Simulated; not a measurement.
# Stackings of MgI2 on MgI2

Shifts are of the upper layer in fractions of its own cell; each row is held in its registry by symmetry or ends near it. The vacuum step is the top level less the bottom one. Sheets (MgI2 octahedral (1T)).

Values marked by level come from PBE+D3(BJ) (plane waves to 420 eV, PAW); PBE (plane waves to 420 eV, PAW); r2SCAN (plane waves to 500 eV, PAW). Geometries and values that name no level are of the first. Scalar-relativistic, without spin–orbit coupling; PBE gaps are too small against experiment; with elements this heavy it can move edges by tenths of an eV. A dipole correction is on.

```tsv
registry and contact	space group	spacing (Å)	energy over the lowest (meV/Å²)	vacuum step (eV)	PBE gap (eV)
antiparallel, no shift; facing I atop I	P-6m2	4.15	4.3	0.00	3.53
antiparallel, shifted by (1/3,2/3); facing atoms over hollows or bridges	P3m1	3.50	0.1	-0.01	3.55
parallel, no shift; facing atoms over hollows or bridges	P-3m1	3.49	0.0	0.00	3.60
parallel, shifted by (1/3,2/3); facing atoms over hollows or bridges	P-3m1	3.51	0.2	0.00	3.46
parallel, shifted by (2/3,1/3); facing I atop I	P-3m1	4.15	4.3	0.00	3.56
```
